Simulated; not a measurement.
Related cells compared by their work function (top / bottom face where they differ).

Cell A: a slab of Au (fcc, Fm-3m) cut along (111), 9 atoms, hexagonal cell of 2.94 Å (7.5 Å²), symmetry P-3m1 within 0.02 Å, 19.2 Å thick under 16 Å of vacuum, in-plane vectors held at the crystal's; planes from bottom to top: Au × 9; all atoms within 0.5 Å of the crystal's sites, in a cell too small to show a reconstruction; spin state with PBE: run without spin, k-point mesh 18×18×1.
```
Au
1.0
    2.94022     0.00000     0.00000
    1.47011     2.54630     0.00000
    0.00000     0.00000    35.20543
Au
9
Direct
  0.33333   0.33333   0.22727
  0.66667   0.66667   0.29618
  0.00000   0.00000   0.36394
  0.33333   0.33333   0.43194
  0.66667   0.66667   0.50000
  0.00000   0.00000   0.56806
  0.33333   0.33333   0.63606
  0.66667   0.66667   0.70382
  0.00000   0.00000   0.77273
```

Cell B: a slab of Au (fcc, Fm-3m) cut along (110), 11 atoms, rectangular cell of 4.16 × 2.94 Å (12.2 Å²), symmetry Pmmm within 0.02 Å, 14.5 Å thick under 16 Å of vacuum, in-plane vectors held at the crystal's; planes from bottom to top: Au × 11; all atoms within 0.5 Å of the crystal's sites, in a cell too small to show a reconstruction; spin state with PBE: run without spin, k-point mesh 11×16×1.
```
CELL_PARAMETERS angstrom
      4.15810     0.00000     0.00000
      0.00000     2.94022     0.00000
      0.00000     0.00000    30.70109
ATOMIC_POSITIONS crystal
  Au 0.00000 0.00000 0.26456
  Au 0.50000 0.50000 0.30607
  Au 0.00000 0.00000 0.35778
  Au 0.50000 0.50000 0.40405
  Au 0.00000 0.00000 0.45244
  Au 0.50000 0.50000 0.50000
  Au 0.00000 0.00000 0.54756
  Au 0.50000 0.50000 0.59595
  Au 0.00000 0.00000 0.64222
  Au 0.50000 0.50000 0.69393
  Au 0.00000 0.00000 0.73544
```

Plane-wave PAW calculations with the program, its default PAW set, cutoff 420 eV. The structures are at rest with PBE, within the held lattices. Neutral cells; Fermi-Dirac smearing of at most 0.10 eV in the solids, energies taken to zero width. Cells are local rest points, mostly with their start's symmetry. Spin-orbit coupling is left out. Values are for these cell sizes. A dispersion term ran beside these levels; it doesn't touch the electrons. Vacuum level less Fermi level; the slabs are metallic.

Q: What does PBE give for the work function (top / bottom face where they differ) of each cell (eV)?

A: 
```csv
cell,PBE
A,5.18
B,4.95
```

With PBE the top face's value of A exceeds that of B by 0.23 eV.
